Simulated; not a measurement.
Consider CdO in the rock salt structure (space group Fm-3m, No. 225; a = 4.6909 Å).

Calculations: PBEsol/PAW, no SOC, earlier PAW set.

Base values:

| Item | Value |
|---|---|
| Magnetic state | not spin-polarised |
| Shortest interatomic distance | 2.345 Å |

One thing is altered: Co takes the place of Cd on all its sites; the structure is relaxed again.

Q: What does the calculation give for the magnetic state and shortest interatomic distance after the change?

A: The magnetic state changes from not spin-polarised to ferromagnetic; the shortest interatomic distance falls by 0.261 Å to 2.084 Å.

Whether these cells are dynamically stable was not tested. The CoO cell keeps a total moment of 2.75 μB; another magnetic solution may exist. No Hubbard U is applied and the magnetic state is the run's own (CoO ferromagnetic); other magnetic orders, which need larger cells, were not tried and can change the gap. Spin-polarised in the final run: CoO; the other runs are not. In its common phase, real CoO is an antiferromagnetic insulator at low temperature.
